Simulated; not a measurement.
**MgB4 (Pnma, No. 62)**

These are PBEsol-D3(BJ) (PAW) values and carry that method's errors.

Numerical settings: plane-wave cutoff 520 eV, 8×6×6 k mesh (along the axes of the cell as run), Fermi–Dirac smearing 0.01 eV, scalar-relativistic PAW data made under PBE.

Cell: relaxed at this level.

For MgB4 (Pnma, No. 62), the equilibrium volume per atom is 8.63 Å³/atom and the bulk modulus B0 is 164 GPa. The band gap comes out as 0.36 eV (indirect) and the smallest direct gap on the k points sampled is 0.80 eV. The Γ–Γ gap comes out as 0.89 eV and the pressure derivative B′ of the bulk modulus comes out as 3.2.

Note: the bulk modulus comes from volumes at which shape and atoms were relaxed.

The computed numbers hold no vibrational or temperature effects.

Computing time: around 28 core-minutes (rough).

The program is an electronic-structure code.
